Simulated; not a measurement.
## Wurtzite BN (high-pressure phase): band gap by level of theory

No measured value is used here.

```json
[
 {"level (code)": "LDA", "value (eV)": "4.99 (indirect)", "cell (Å³/atom)": "5.85"},
 {"level (code)": "PBE", "value (eV)": "5.22 (indirect)", "cell (Å³/atom)": "5.85"},
 {"level (code)": "PBEsol-D3(BJ)", "value (eV)": "[?]", "cell (Å³/atom)": "5.82"},
 {"level (code)": "r²SCAN-D4", "value (eV)": "5.74 (indirect)", "cell (Å³/atom)": "5.86"},
 {"level (code)": "LC-ωPBE", "value (eV)": "11.82 (indirect)", "cell (Å³/atom)": "5.80"},
 {"level (code)": "r²SCAN0", "value (eV)": "7.65 (indirect)", "cell (Å³/atom)": "5.85"},
 {"level (code)": "Hartree–Fock", "value (eV)": "[?]", "cell (Å³/atom)": "5.85"},
 {"level (code)": "G0W0@PBE", "value (eV)": "7.22 (indirect)", "cell (Å³/atom)": "5.91"}
]
```

### Question
Complete the blanks.

### Answer

- PBEsol-D3(BJ), value (eV): 4.94 (indirect)
- Hartree–Fock, value (eV): 14.46 (indirect)

Computed values are for a static lattice.  G0W0@PBE: the correction to the complete basis was taken at k points off the band edges. Values are at a published cell (5.85 Å³/atom); G0W0@PBE at another published cell (5.91 Å³/atom); PBEsol-D3(BJ) at the level's own equilibrium cell; r²SCAN-D4 at the level's own equilibrium cell; LC-ωPBE at the level's own equilibrium cell. Cutoffs and k meshes differ between the levels. The program's density-functional and Hartree–Fock values are scalar-relativistic unless marked +SOC, with PAW data made under PBE.
